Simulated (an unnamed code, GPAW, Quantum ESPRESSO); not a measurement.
# ZrAlCo4 (F-43m, 6 atoms in the cell) computed with different codes at matched settings

Self-consistent single point.

```xyz
6
Lattice="0.0000 3.3786 3.3786 3.3786 0.0000 3.3786 3.3786 3.3786 0.0000" Properties=species:S:1:pos:R:3 pbc="T T T"
Zr     0.0000     0.0000     0.0000
Al     5.0679     5.0679     5.0679
Co     2.5454     2.5454     2.5454
Co     2.5454     4.2118     4.2118
Co     4.2118     4.2118     2.5454
Co     4.2118     2.5454     4.2118
```
Moments meant for the start (each program seeds them in its own way; μB, in the order of the atoms Zr Al Co Co Co Co): 0.0 0.0 3.0 3.0 3.0 3.0.

Shared settings, as the unnamed code writes them: kpoints.mp_grid.grid = 2 2 2; scf.occupations.method = gaussian; scf.occupations.width = 0.05 eV. Potentials and cutoffs stand in the table.

```
code                                                              model  pressure (GPa)  largest force (eV/Å)  size of the net moment (μB/atom)   cutoff
----------------  -----------------------------------------------------  --------------  --------------------  --------------------------------  -------
unnamed                                 PBEsol, PAW files made with PBE           -9.41                 0.405                              0.08  default
Quantum ESPRESSO     PBEsol, PSlibrary ultrasoft (PBE) pseudopotentials           -9.28                 0.406                              0.08    55 Ry
GPAW              PBEsol, GPAW PAW datasets PBEsol (made by gpaw-setup)           -8.65                 0.375                              0.00   850 eV
```

On the unnamed code's run: the moments shrank to a small part of their start, a low-spin state that need not be the lowest. The program warned that a starting moment was not kept.

The spread over the programs that give each value: pressure within 0.76 GPa; largest force within 0.031 eV/Å; size of the net moment within 0.08 μB/atom. GPAW ended without a net moment and the other two with a small one, so the spread compares different magnetic states, not only codes and potentials.

The unnamed code's pressure is given at a fixed set of plane waves, as the other plane-wave codes print theirs; with its correction for the finite basis it is -9.32 GPa.

On the base mesh (7 7 7) the same programs gave: the unnamed code pressure -6.69 GPa; Quantum ESPRESSO pressure -6.34 GPa; GPAW pressure -5.92 GPa.

The 2 2 2 mesh is far too coarse for this metal: on the base mesh the unnamed code keeps a net moment of 3.05 μB per cell, against 0.5 here, and the forces on Co point the opposite way in both the unnamed code and GPAW. The table compares the programs at equal settings and doesn't give converged properties of the compound.

The starting cell comes from a database of computed structures (which also holds hypothetical and non-ambient phases and stackings), without a prior relaxation at this level.

Left out of this page: SIESTA (failed or unconverged).

Keys are those of the unnamed code.
